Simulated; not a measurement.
AlP under load (space group F-43m), PBEsol, rigid bands run with an electronic-structure code. Condition of this run: hydrostatic pressure -2 GPa (the target of the relaxation). Band gap 1.50 eV, N_c = 1.63e19 cm⁻³ and N_v = 9.62e19 cm⁻³ at 300 K, conductivity masses of 0.338 mₑ (electrons) and 0.609 mₑ (holes). Take k_BT = 0.02585 eV.

Problem. A film of it is 2 nm thick. Estimate the confinement energies in an infinite well.

Solution. ħ²π²/(2m t²) = 0.376 eV·nm²/(m/mₑ × t²) gives 278 meV for electrons and 154 meV for holes, so the gap would widen to about 1.93 eV. Finite barriers and nonparabolic bands lower this, and with several valleys or bands the heaviest mass along the normal sets the lowest level, not this average.

Problem. What thermal injection velocity √(2k_BT/πm) limits a ballistic channel?

Solution. 9.25e6 cm/s for electrons and 6.89e6 cm/s for holes, a ratio of √(m_h/m_e) = 1.34, for dilute carriers.

Problem. Find the intrinsic carrier density and the intrinsic Fermi level.

Solution. n_i = √(N_c N_v) exp(−E_g/2k_BT) = 3.96e19 × exp(−29.01) = 1.0e7 cm⁻³. The level lies (k_BT/2) ln(N_v/N_c) = 23 meV from mid-gap (positive towards the conduction band). Each 0.1 eV added to the gap lowers n_i by a factor of 6.9.

Rigid bands with the computed gap; masses take one relaxation time for all states. Spin-orbit coupling is left out; where it splits the top of the valence band, N_v and the p-type Seebeck coefficient come out somewhat high without it.
